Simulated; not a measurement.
Band offsets of HgS less BeTe at a (111) junction, both in the zinc blende type (HgS held in this type, which need not be the stable form) on the lattice of Ge, plain interfaces, from a 4/5 superlattice relaxed at PBE. Every level ran on that geometry; hybrids on coarser meshes.

Methods: PBE (plane waves to 420 eV, PAW); HSE06 (plane waves to 420 eV, PAW); HSE06 with spin-orbit coupling (plane waves to 420 eV, PAW). Geometries and values that name no level are of the first. Values not marked SOC have no spin–orbit coupling. Its k-point mesh 9×9×1, Fermi–Dirac width 0.01 eV. HSE06 ran on meshes of its own (6×6×2, 6×6×1); its edges and gaps are taken over the mesh and over extra points off it, mostly where PBE has its edges.

```tsv
level	valence offset (eV)	conduction offset (eV)	alignment
HSE06	-0.41	-2.79	–
HSE06+SOC	-0.57	-2.70	type III
```

Why is there no PBE row?

PBE closes the gap, or all but closes it, in a layer or in the superlattice, so band counts don't tell its edges and its line-up can't be trusted.
